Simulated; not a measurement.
Consider KNbO3 (space group P4mm, No. 99; a = 3.9695 Å, c = 4.0668 Å).

The change: a hydrostatic pressure of 1.5 GPa.

Levels (PAW): PBEsol (420 eV, no SOC); HSE06 (420 eV, without spin-orbit coupling).

The geometry is relaxed with PBEsol.

| Item | Result |
|---|---|
| PBEsol lowest conduction level above the VBM at special points | Γ 1.58 eV; Z 1.69 eV; X 2.25 eV |

With HSE06 at the same geometry, the lowest conduction level above the VBM at special points goes from Γ 1.58 eV; Z 1.69 eV; X 2.25 eV to Γ 2.92 eV; Z 3.03 eV; X 3.59 eV.

Single points use the geometry relaxed with PBEsol. The hybrid gap comes from the SCF mesh plus the semilocal run's edge points and a few special points and is an upper bound. The levels and masses belong to the bands next to the band gap. Load acts through the strain it causes; cell and atoms are relaxed under it. No phonon test of stability was made. This is not the structure that KNbO3 has at room temperature and ambient pressure.
